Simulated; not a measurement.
The reference is BN in the zinc blende structure (space group F-43m, No. 216; a = 3.624 Å). Axes: x, y, z lie along the cube axes.

All numbers come from DFT with PBE, PAW potentials and a 420 eV plane-wave cutoff, spin-orbit coupling left out, earlier PAW set.

Base values:

| Item | Value |
|---|---|
| Pressure | -0.01 GPa |
| Valley order | X along ⟨100⟩ 4.46 eV |

Modification: the cell is compressed by 1.64 % along y with no lateral relaxation; the atoms relax in the strained cell.

Question: How does this affect the pressure, valley order, energy relative to the base and hole mass?

Answer: The pressure (mean of the normal stresses, compression positive) goes up by 6.32 GPa, from -0.01 GPa to 6.31 GPa; the valley order (the lowest conduction-band minima on the path, energy above the VBM, named in the base's zone) becomes X along [010] 4.18 eV; X along [001] 4.47 eV (base: X along ⟨100⟩ 4.46 eV); the energy goes up by 3.9 meV/atom; the hole mass (principal values) comes out as 0.52 mₑ (at Γ).

The levels and masses belong to the bands next to the band gap. Masses are band curvatures over ±0.01 Å⁻¹ around the edge. One number stands for values within 4 % of each other. No phonon test of stability was made.
